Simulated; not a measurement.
**ZnS: response to strain**

The reference is ZnS in the wurtzite structure (space group P6_3mc, No. 186).

```yaml
crystal:
  lattice:
    - [3.84511, 0.00000, 0.00000]
    - [-1.92255, 3.32996, 0.00000]
    - [0.00000, 0.00000, 6.30566]
  atoms:
    - { symbol: Zn, position: [0.66667, 0.33333, 0.99985] }
    - { symbol: Zn, position: [0.33333, 0.66667, 0.49985] }
    - { symbol: S, position: [0.66667, 0.33333, 0.62535] }
    - { symbol: S, position: [0.33333, 0.66667, 0.12535] }
```

Cartesian axes are those of the cell as printed.

Strains are applied to the cell and any free atomic positions relax; under biaxial strain the out-of-plane vector relaxes too.

Method: PBE, PAW, cutoff 420 eV, spin-orbit coupling left out.

Notes on the quantities. pressure: mean of the normal stresses, compression positive.

```csv
variant,volume per atom,pressure,width of the top valence band
base,20.18 Å³,0.00 GPa,2.03 eV
"biaxial strain −1.34 %, plane normal [001], relaxed out of plane",19.80 Å³,1.35 GPa,2.14 eV
isotropic strain +1.38 %,21.03 Å³,-2.60 GPa,1.91 eV
isotropic strain +2.93 %,22.01 Å³,-4.94 GPa,1.79 eV
uniaxial strain ε_xx = +2.68 %,20.73 Å³,-1.72 GPa,–
uniaxial strain ε_zz = +3.20 %,20.83 Å³,-2.06 GPa,2.03 eV
```

The levels and masses belong to the bands next to the band gap. Stability against distortions was not tested.
